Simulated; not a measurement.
Starting structure for O on the (0001) surface of wurtzite GaN (2x2 Ga adatom at T4; a constructed slab, bottom: 3 H on 4 bottom sites), one in a cell of 36 Å², started at the site 'over Ga at depth 1.7 Å #2'.

Host crystal: wurtzite GaN, with a band gap (PBE, scalar-relativistic without spin-orbit coupling).

```xyz
45
Lattice="6.4370 0.0000 0.0000 -3.2185 5.5746 0.0000 0.0000 0.0000 33.0000" Properties=species:S:1:pos:R:3 pbc="T T T"
N      1.6122     0.9274    10.6611
N      4.8248     0.9274    10.6603
N      0.0000     3.7198    10.6603
N      3.2184     3.7164    10.5875
Ga    -0.0003     1.8583    11.2864
Ga     3.2187     1.9411    11.2487
Ga    -1.6809     4.6038    11.2487
Ga     1.6808     4.6041    11.2498
N      0.0000     1.8582    13.2295
N      3.2185     1.8582    13.2295
N     -1.6092     4.6455    13.2295
N      1.6092     4.6455    13.2295
Ga     1.6092     0.9291    13.8758
Ga     4.8277     0.9291    13.8758
Ga     0.0000     3.7164    13.8758
Ga     3.2185     3.7164    13.8758
N      1.6071     0.9303    15.8424
N      4.8298     0.9255    15.8438
N      0.0042     3.7164    15.8438
N      3.2142     3.7188    15.8457
Ga    -0.0022     1.8595    16.4980
Ga     3.2206     1.8598    16.4923
Ga    -1.6096     4.6428    16.4923
Ga     1.6095     4.6453    16.5162
N     -0.0048     1.8610    18.4567
N      3.2233     1.8605    18.4533
N     -1.6088     4.6402    18.4533
N      1.6089     4.6456    18.5089
Ga     1.6097     0.9288    19.1122
Ga     4.8272     0.9585    19.1310
Ga    -0.0257     3.7021    19.1310
Ga     3.2442     3.7015    19.1292
N      1.6096     0.9289    21.0027
N      4.8278     0.9568    21.1295
N     -0.0240     3.7025    21.1295
N      3.2430     3.7022    21.1283
Ga     0.0255     1.8435    21.8924
Ga     3.1932     1.8435    21.8923
Ga    -1.6092     4.6747    21.8923
Ga     1.6097     4.6452    21.4372
H      1.5964     0.9365     9.6352
H      4.8405     0.9363     9.6345
H      0.0001     3.7017     9.6345
Ga     1.6093     0.9291    23.5817
O      3.1932     1.8435    24.3618
```

All values below come from PBE (plane waves to 420 eV, PAW).

Set-up: 45 atoms, 13.9 Å thick at the start with caps and adatoms under the adsorbate (thin: gaps and levels are the slab's own); mesh 4x4x1; 0.01 eV smearing; dipole correction on; 23 atoms held, the rest relaxed; no symmetry held; spin-polarised, no spin-orbit, no U, no dispersion correction. Held atoms (counted from 1): 1, 2, 3, 4, 5, 6, 7, 8, 9, 10, 11, 12, 13, 14, 15, 16, 17, 18, 19, 20, 41, 42, 43.

**Question.** Which atoms move most when this structure relaxes, how far, and what energy is gained?

**Answer.** the energy falls by 2.04 eV. The run ends with a moment of 0.0 μB a cell, a value that depends on the mesh. At the end it is bonded to 2 Ga. In PBE it is, or lies within 0.03 eV of, the lowest of the starts that converged. Moves over a fifth of the largest (Å, atoms counted from 1):

```tsv
atom	Δx	Δy	Δz
O45	-0.20	-0.12	-0.74
Ga44	-0.22	-0.13	0.11
```

Path of the relaxation:

| step | E − E_final (eV) |
|---|---|
| 1 | 2.043 |
| 2 | 1.142 |
| 3 | 0.474 |
| 4 | 0.117 |
| 5 | 0.018 |
| 6 | 0.002 |
| 7 | 0.000 |
| 8 | 0.000 |
